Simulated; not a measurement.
**ZrS2: response to strain**

The parent structure is ZrS2 in the CdI2 type structure (space group P-3m1, No. 164; layered, stacked along the Cartesian z axis).

```xyz
3
Lattice="3.6348 0.0000 0.0000 -1.8174 3.1479 0.0000 0.0000 0.0000 5.7196" Properties=species:S:1:pos:R:3 pbc="T T T"
Zr     0.0000     0.0000     0.0000
S      0.0000     2.0986     1.4604
S      1.8174     1.0493     4.2592
```

Cartesian axes are those of the cell as printed.

Strains are applied to the cell and any free atomic positions relax.

Method: Kohn–Sham DFT with the PBE-D3(BJ) functional, run with PAW and 420 eV plane waves, no spin-orbit coupling.

Notes on the quantities. energy relative to the base: free energy F.

```json
[
 {"uniaxial strain ε_zz (%)": "-3", "energy relative to the base (meV/atom)": "3.3"},
 {"uniaxial strain ε_zz (%)": "-2.5", "energy relative to the base (meV/atom)": "2.2"},
 {"uniaxial strain ε_zz (%)": "-2", "energy relative to the base (meV/atom)": "1.4"},
 {"uniaxial strain ε_zz (%)": "-1.5", "energy relative to the base (meV/atom)": "0.8"},
 {"uniaxial strain ε_zz (%)": "-1", "energy relative to the base (meV/atom)": "?"},
 {"uniaxial strain ε_zz (%)": "-0.5", "energy relative to the base (meV/atom)": "0.1"},
 {"uniaxial strain ε_zz (%)": "0", "energy relative to the base (meV/atom)": "0.0"}
]
```

Q: Fit ΔE = Aε² + Bε³ (ε in %) to the rows shown and predict the withheld row.

A: Least squares on the printed values gives A = 0.321 and B = -0.015 meV/atom (largest residual 0.0 meV/atom); this predicts 0.3 meV/atom, and the run gives 0.3 meV/atom, in agreement.

No phonon test of stability was made.
